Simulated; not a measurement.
Subject: the energy of configuration A over configuration B. The value is E(A) − E(B).

Cell A: a slab of Si (diamond, Fd-3m) cut along (111), 38 atoms, hexagonal cell of 6.70 Å (38.9 Å²), symmetry C2/m within 0.02 Å, 18.8 Å thick under 16 Å of vacuum, in-plane vectors held at the crystal's; planes from bottom to top: Si | Si5B | Si3 × 8 | Si5B | Si; added, foreign or displaced atoms, above the top plane and below the bottom plane and within the planes: on each face a Si adatom bound to three Si of the outer layer, right over a B on a Si site, this B bound to 4 more Si at 2.01–2.09 Å; spin state with PBE: run without spin, k-point mesh 4×4×1.
```yaml
crystal:
  lattice:
    - [6.69899, 0.00000, 0.00000]
    - [3.34950, 5.80150, 0.00000]
    - [0.00000, 0.00000, 35.09698]
  atoms:
    - { symbol: Si, position: [0.09668, 0.00403, 0.27330] }
    - { symbol: B, position: [0.38545, 0.00403, 0.29604] }
    - { symbol: Si, position: [0.38541, 0.00403, 0.35321] }
    - { symbol: Si, position: [0.71775, 0.00403, 0.37630] }
    - { symbol: Si, position: [0.71913, 0.00403, 0.44375] }
    - { symbol: Si, position: [0.05219, 0.00403, 0.46627] }
    - { symbol: Si, position: [0.05197, 0.00403, 0.53373] }
    - { symbol: Si, position: [0.38504, 0.00403, 0.55625] }
    - { symbol: Si, position: [0.38642, 0.00403, 0.62370] }
    - { symbol: Si, position: [0.71876, 0.00403, 0.64679] }
    - { symbol: B, position: [0.71872, 0.00403, 0.70396] }
    - { symbol: Si, position: [0.00748, 0.00403, 0.72670] }
    - { symbol: Si, position: [0.38543, 0.29275, 0.27330] }
    - { symbol: Si, position: [0.71875, 0.33739, 0.28570] }
    - { symbol: Si, position: [0.71876, 0.33739, 0.35398] }
    - { symbol: Si, position: [0.05310, 0.33635, 0.37634] }
    - { symbol: Si, position: [0.05170, 0.33774, 0.44381] }
    - { symbol: Si, position: [0.38555, 0.33697, 0.46627] }
    - { symbol: Si, position: [0.38567, 0.33697, 0.53373] }
    - { symbol: Si, position: [0.71875, 0.33774, 0.55619] }
    - { symbol: Si, position: [0.71875, 0.33635, 0.62366] }
    - { symbol: Si, position: [0.05205, 0.33739, 0.64602] }
    - { symbol: Si, position: [0.05205, 0.33739, 0.71430] }
    - { symbol: Si, position: [0.43002, 0.29275, 0.72670] }
    - { symbol: Si, position: [0.67415, 0.71531, 0.27330] }
    - { symbol: Si, position: [0.05211, 0.67067, 0.28570] }
    - { symbol: Si, position: [0.05212, 0.67066, 0.35398] }
    - { symbol: Si, position: [0.38542, 0.67170, 0.37634] }
    - { symbol: Si, position: [0.38541, 0.67031, 0.44381] }
    - { symbol: Si, position: [0.71850, 0.67108, 0.46627] }
    - { symbol: Si, position: [0.71862, 0.67108, 0.53373] }
    - { symbol: Si, position: [0.05247, 0.67031, 0.55619] }
    - { symbol: Si, position: [0.05107, 0.67170, 0.62366] }
    - { symbol: Si, position: [0.38541, 0.67066, 0.64602] }
    - { symbol: Si, position: [0.38541, 0.67067, 0.71430] }
    - { symbol: Si, position: [0.71874, 0.71531, 0.72670] }
    - { symbol: Si, position: [0.71876, 0.00403, 0.76721] }
    - { symbol: Si, position: [0.38541, 0.00403, 0.23279] }
```

Cell B: a slab of Si (diamond, Fd-3m) cut along (111), 38 atoms, hexagonal cell of 6.70 Å (38.9 Å²), symmetry C2/m within 0.02 Å, 18.2 Å thick under 17 Å of vacuum, in-plane vectors held at the crystal's; planes from bottom to top: B | Si3 | Si2 | Si | Si2 | Si4 | Si3 × 4 | Si4 | Si2 | Si | Si2 | Si3 | B; added, foreign or displaced atoms, above the top plane and below the bottom plane and within the planes: on each face a B adatom bound to three Si of the outer layer, right over a Si that is bound to 4 more Si at 2.25–2.40 Å; spin state with PBE: run without spin, k-point mesh 4×4×1.
```xyz
38
Lattice="6.6990 0.0000 0.0000 3.3495 5.8015 0.0000 0.0000 0.0000 34.6941" Properties=species:S:1:pos:R:3 pbc="T T T"
Si     0.6412     0.0234     8.9861
Si     2.5906     0.0234    10.3792
Si     2.5918     0.0234    12.6257
Si     4.9139     0.0234    12.9830
Si     4.8736     0.0234    15.3486
Si     0.3753     0.0234    16.1630
Si     0.3495     0.0234    18.5311
Si     2.5502     0.0234    19.3455
Si     2.5098     0.0234    21.7112
Si     4.8320     0.0234    22.0684
Si     4.8332     0.0234    24.3149
Si     0.0836     0.0234    25.7080
Si     3.5693     1.7122     8.9896
Si     5.9438     1.9587     9.5941
Si     5.9453     1.9601    12.0464
Si     1.4338     2.0335    13.0058
Si     1.4574     1.9956    15.3831
Si     3.7063     1.9231    16.1625
Si     3.7175     1.9231    18.5316
Si     5.9664     1.9956    19.3110
Si     5.9900     2.0335    21.6884
Si     1.4785     1.9601    22.6477
Si     1.4800     1.9587    25.1000
Si     3.8545     1.7122    25.7045
Si     6.9188     4.1360     8.9896
Si     2.5943     3.8895     9.5941
Si     2.5958     3.8881    12.0464
Si     4.7833     3.8147    13.0058
Si     4.8069     3.8526    15.3831
Si     7.0558     3.9252    16.1625
Si     7.0670     3.9252    18.5316
Si     2.6169     3.8526    19.3110
Si     2.6405     3.8147    21.6884
Si     4.8280     3.8881    22.6477
Si     4.8295     3.8895    25.1000
Si     7.2040     4.1360    25.7045
B      4.8306     0.0234    26.4256
B      2.5932     0.0234     8.2685
```

Plane-wave PAW calculations with the program, its PAW set soft_1, cutoff 420 eV, 500 eV for r2SCAN. The structures are at rest with PBE, within the held lattices; other levels are single points on them. HSE06 runs on coarser k-point meshes, mended by the PBE difference between the two meshes. Neutral cells; Fermi-Dirac smearing of at most 0.05 eV in the solids, energies taken to zero width. The lattices are those relaxed with PBE, so at other levels the solids can be strained, which adds to the spread. Larger cells are relaxed from a start prepared with the learned potential CHGNet, on a coarser mesh till forces fall under 0.03 eV/Å, which some starts already meet. A dispersion term (D3(BJ), or D4 for r2SCAN) was computed beside these levels and is taken off wherever the name lacks it. Space groups of crystals are read within 0.01 Å. Static lattices, no vibrational contributions. The structures are the rest points that the relaxations reached, not proven lowest. No correction for cell size. Cell A has symmetry C2/m within 0.02 Å and got no random move, so less symmetric positions, which may lie lower, weren't tried. Cell B has symmetry C2/m within 0.02 Å and got no random move, so less symmetric positions, which may lie lower, weren't tried.

### Question
Estimate the value that HSE06 returns for this input.

### Answer
-2.48 eV for A less B, so A lies lower.

### Question
What do the other levels give, and how wide is the spread?

### Answer
```tsv
Method	value (eV)	less HSE06
PBE	-2.37	0.11
r2SCAN	-2.43	0.05
```

The levels shown span 0.11 eV, from HSE06 (-2.48) to PBE (-2.37).
